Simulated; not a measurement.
A self-consistent single point of Na (P1, 4 atoms in the cell) with the unnamed code.

Level of theory: PBE, PAW files (plane waves; the unnamed code).

The change in words: atoms moved at random. Reference geometry:
```
Na
1.0
    4.61321     0.00000     0.00000
   -2.30660     3.99516     0.00000
    0.00000     0.00000     8.66013
Na
4
Direct
  0.66667   0.33333   0.75000
  0.33333   0.66667   0.25000
  0.00000   0.00000   0.00000
  0.00000   0.00000   0.50000
```

Reference input (self-consistent single point, DFT, PBE, plane waves, PAW files): kpoints.mp_grid.grid = 6 6 3; hamiltonian.xc = pbe; hamiltonian.pseudopotentials = {kind: paw} (the program's default PAW files); scf.occupations.method = fermi_dirac; scf.occupations.width = 0.1 eV. This run's input differs from it in these lines:

Unnamed-code input:
```diff
@@ -7,6 +7,6 @@
   atoms:
-    - { symbol: Na, position: [0.666667, 0.333333, 0.750000] }
-    - { symbol: Na, position: [0.333333, 0.666667, 0.250000] }
-    - { symbol: Na, position: [0.000000, 0.000000, 0.000000] }
-    - { symbol: Na, position: [0.000000, 0.000000, 0.500000] }
+    - { symbol: Na, position: [0.659903, 0.326750, 0.752397] }
+    - { symbol: Na, position: [0.338648, 0.675408, 0.251459] }
+    - { symbol: Na, position: [0.000129, 0.002498, -0.005299] }
+    - { symbol: Na, position: [0.001321, -0.004656, 0.501444] }
 kpoints:
```

Log, with long lists cut:

```
SCF iter   1: F=—  HF=-5945.282091 eV  |F-HF|=—  |Δ(HF+E_count)|=         —  Δρ=4.13e-3  dr2=5.53e-2  ethr=3.10e-3  ⟨swp⟩=5.0  Hψ=4668  notcnv=0
all-band conjugate gradients solve this SCF's bands
preconditioner: auto → Kerker (q_TF=auto, 2.129 Å⁻¹)
SCF iter   2: F=—  HF=-5945.274018 eV  |F-HF|=—  |Δ(HF+E_count)|=   8.07e-3  Δρ=2.79e-3  dr2=2.95e-2  ethr=1.53e-4  ⟨swp⟩=1.0  Hψ=1681  notcnv=0
   [... lines left out ...]
SCF iter   5: F=—  HF=-5945.268277 eV  |F-HF|=—  |Δ(HF+E_count)|=   2.36e-5  Δρ=1.42e-4  dr2=2.40e-5  ethr=1.92e-7  ⟨swp⟩=2.0  Hψ=2241  notcnv=0
SCF iter   6: F=—  HF=-5945.268270 eV  |F-HF|=—  |Δ(HF+E_count)|=   6.35e-6  Δρ=3.40e-5  dr2=3.04e-6  ethr=6.66e-8  ⟨swp⟩=2.0  Hψ=2016  notcnv=0
SCF iter   7: F=—  HF=-5945.268271 eV  |F-HF|=—  |Δ(HF+E_count)|=   6.95e-7  Δρ=1.51e-5  dr2=3.93e-7  ethr=8.44e-9  ⟨swp⟩=3.0  Hψ=2270  notcnv=0
SCF iter   8: F=-5945.268271 eV  HF=-5945.268271 eV  |F-HF|=1.02e-8  |Δ(HF+E_count)|=   1.31e-8  Δρ=5.25e-6  dr2=6.35e-8  ethr=2.78e-10  ⟨swp⟩=5.5  Hψ=5004  notcnv=0
SCF 1 converged in 8 iterations: F = -5945.268271 eV  dr2 = 6.35e-8
Free energy (F): -5945.268271 eV
Internal energy: -5945.211650 eV  (E = F + TS)
E sigma→0 (E₀):  -5945.239960 eV
Entropy (-TS):   -0.056621 eV (-14.155 meV/atom)
Fermi energy:    1.412512 eV
--- Forces (eV/Å), atoms counted from 1 ---
  atom   1  Na     0.01317019     0.01341818    -0.03377025
  atom   2  Na     0.00144958    -0.02107373    -0.02707709
  atom   3  Na    -0.00076468    -0.00528826     0.05881286
  atom   4  Na    -0.01385499     0.01294377     0.00203382
--- Stress (GPa, compression-positive) ---
       -0.310715       0.025771      -0.001534
        0.025771      -0.467733      -0.000570
       -0.001534      -0.000570       1.003694
  P = ⅓ Tr σ = 0.0751 GPa (0.751 kbar)
  The stress holds the Pulay correction. Without it, at fixed plane waves, as pw.x and ABINIT print it: P = 0.0715 GPa
```

The run converged in 8 iterations. Against the reference run the free energy is nearly the same (within 1 meV/atom), the pressure moves little (0.07 to 0.08 GPa) and the largest force goes from 0.000 to 0.059 eV/Å.

The starting cell comes from a database of computed structures (which also holds hypothetical and non-ambient phases and stackings), without a prior relaxation at this level. For this run, on top of that: atoms moved at random. The unnamed code's pressure includes its estimate of the finite-basis (Pulay) stress.
